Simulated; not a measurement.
Start from NbC in the rock salt structure (space group Fm-3m, No. 225; a = 4.482 Å). Axes: x, y, z lie along the cube axes.

Calculations: r2SCAN, scalar-relativistic without spin-orbit coupling.

Before the change:

| Quantity | Result |
|---|---|
| Shortest interatomic distance | 2.241 Å |
| Band gap | zero |

Modification: a free-standing slab of 6 layers (12 atoms, 2 a layer) is cut normal to the z axis, with 15 Å of vacuum and the in-plane cell held at bulk.

Task: How does this affect the excess energy per area of both faces, change of the spacing d12 from its bulk value of 2.241 Å, shortest interatomic distance and band gap?

Result: The excess energy per area of both faces (slab less bulk energy over the cell's area: twice a surface energy) amounts to 3.0 J/m² (uncertain by up to 0.2 J/m²); the change of the spacing d12 from its bulk value of 2.241 Å is -2.2 %; the shortest interatomic distance drops by 0.172 Å (2.241 Å → 2.069 Å); the band gap remains zero.

The excess energy carries the mismatch between the slab's and the bulk's meshes. Stability against distortions was not tested. All final runs are without spin polarisation. An odd electron count without spin: NbC.
